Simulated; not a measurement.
Start from ZnSiP$_{2}$ in the chalcopyrite structure (space group I-42d, No. 122).

```
CELL_PARAMETERS angstrom
     -2.70935     2.70935     5.26972
      2.70935    -2.70935     5.26972
      2.70935     2.70935    -5.26972
ATOMIC_POSITIONS crystal
  Zn 0.75000 0.25000 0.50000
  Zn 0.00000 0.00000 0.00000
  Si 0.25000 0.75000 0.50000
  Si 0.50000 0.50000 0.00000
  P  0.14230 0.12500 0.51730
  P  0.60770 0.62500 0.48270
  P  0.37500 0.85770 0.98270
  P  0.87500 0.39230 0.01730
```

Cartesian axes are those of the cell as printed.

The values are results of plane-wave PAW DFT at the PBE level (unnamed code 420 eV), spin-orbit coupling left out, not measurements.

Perturbation: uniaxial strain ε_zz = −2.25 %, all other strain components held at zero, atoms relaxed at fixed cell.

Question: Predict the stress tensor and what it implies for the stiffness.

Answer: Stress of the strained cell less that of the base (GPa, compression positive):
```
   1.50    0.00    0.00
   0.00    1.50    0.00
   0.00    0.00    3.06
```

Then −Δσ_ii/ε with ε = -0.0225 gives secant stiffness values (nonlinear terms included at this strain): C33 ≈ 136 GPa, C13 ≈ 67 GPa and C23 ≈ 67 GPa.

As a check, the harmonic strain energy −½ V₀ Δσ:ε is 4.2 meV/atom; the computed energy rise is 4.1 meV/atom.

Stability against distortions was not tested.
